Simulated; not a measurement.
```xyz
24
Lattice="4.2338 0.0170 5.2437 -5.1202 5.1627 0.0208 -5.1441 -5.1864 0.0066" Properties=species:S:1:pos:R:3 pbc="T T T"
Hf    -4.3112     2.3421     3.7510
Ta    -4.2902    -2.8927     3.7458
Hf    -1.6625     2.7997     1.5268
Hf    -1.7089    -2.4232     1.5345
Hf     2.9983    -0.1647     4.1687
Ta    -2.1233    -0.2586     4.1337
Hf    -3.8778     0.2339     1.0865
Hf    -9.0334     0.2072     1.1504
O      1.3908    -1.3659     5.1535
O     -3.6810    -1.2762     5.0382
N     -2.4270     1.3811     0.0984
O     -7.3825     1.2615     0.0891
O     -2.7298     1.1895     2.8080
N     -2.8357    -3.8803     2.7448
O     -3.2325     3.8549     2.5103
O     -3.2601    -1.2334     2.5700
O     -5.0900     1.6822     1.8777
O     -5.1429    -3.4951     1.8982
O     -0.8347     3.4841     3.4461
O     -0.9318    -1.6185     3.4434
O     -5.6428    -0.8843     0.7124
O     -0.4932    -0.8750     0.8438
O     -5.5616     0.9492     4.5263
O     -0.5020     0.9021     4.3958
```

The mixing enthalpy is taken against the end members in the baddeleyite type (which need not be the stable form of HfO2 and TaNO), relaxed in the same cell and mesh.

Values marked by level come from PBE (plane waves to 420 eV, PAW); PBE with spin-orbit coupling (plane waves to 420 eV, PAW). Geometries and values that name no level are of the first. Values not marked SOC have no spin–orbit coupling; the runs are not spin-polarised; PBE gaps are too small against experiment. Its k-point mesh 4×4×4, Fermi–Dirac width 0.01 eV.

**Question.** Give the composition and order of this alloy cell, and its volume, bond lengths, mixing enthalpy and gap.

**Answer.** A 24-atom cell of (Hf,Ta)O(O,N) started in the baddeleyite structure, site fractions Hf 0.750, Ta 0.250, O 0.750, N 0.250, short-range order in the first shell -0.14 on the metal sites and 0 on the mixed O/N sites (0 is random, a negative value favours unlike neighbours), space group P1 at the end.
```
Quantity                                                                                                Value
----------------------------------------------------------  -------------------------------------------------
volume per atom                                                                                      11.63 Å³
Hf–O bonds                                                       2.169 Å on average, from 2.026 to 2.334 (36)
O–Ta bonds                                                       2.099 Å on average, from 1.935 to 2.280 (12)
Hf–N bonds                                                        2.188 Å on average, from 2.097 to 2.289 (6)
N–Ta bonds                                                        2.046 Å on average, from 2.023 to 2.069 (2)
mixing enthalpy per site of the first mixed sublattice                                                144 meV
departure of the mean lattice parameter from Vegard's line  under 0.15 %, inside the noise of the relaxations
PBE gap over the mesh and listed points off it                                                        2.93 eV
PBE+SOC gap over the mesh and listed points off it                                                    2.91 eV
```
